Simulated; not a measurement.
Consider MgS in the rock salt structure (space group Fm-3m, No. 225).

```
CELL_PARAMETERS angstrom
      0.00000     2.61484     2.61484
      2.61484     0.00000     2.61484
      2.61484     2.61484     0.00000
ATOMIC_POSITIONS crystal
  Mg 0.00000 0.00000 0.00000
  S  0.50000 0.50000 0.50000
```

Cartesian axes are those of the cell as printed.

Level of theory: PBE/PAW, no SOC.

Base values:

```
Quantity                Value
-------------------  --------
Band gap              2.76 eV
Smallest direct gap   3.60 eV
Pressure             0.00 GPa
```

It is then changed as follows: uniaxial strain ε_zz = −3.00 %, all other strain components held at zero; the atoms relax in the strained cell.

Q: What does the calculation give for the band gap, smallest direct gap and pressure after the change?

A: The band gap decreases by 0.08 eV, from 2.76 eV to 2.68 eV; the smallest direct gap rises by 0.194 eV to 3.80 eV; the pressure (mean of the normal stresses, compression positive) goes from zero to 2.56 GPa.

Stability against distortions was not tested.
